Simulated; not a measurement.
Pd on the Mo site in bcc Mo (start: the Mo site; 54-site cell, 4×4×4 shifted sampling), host crystal and elements as references (Δμ(Mo) = 0.00 eV, Δμ(Pd) = 0.00 eV; Pd taken from its element, since no compound that bounds it was computed at this level; only phases computed here count, gases as isolated molecules at 0 K). All values below come from PBE, PAW (plane waves to 420 eV). In charge state 0 (not spin-polarised) the formation energy is 0.77 eV. The crystal has 6.33 × 10^22 Mo sites per cm³.

Estimate the equilibrium concentration at 1100 K in the dilute limit, leaving out vibrational entropy and degeneracy.

kT = 0.0948 eV; c = N exp(−E_f / kT) = 6.33 × 10^22 × exp(−8.1) ≈ 2 × 10^19 cm^-3. An error of 0.2 eV in E_f moves this by a factor of 8.
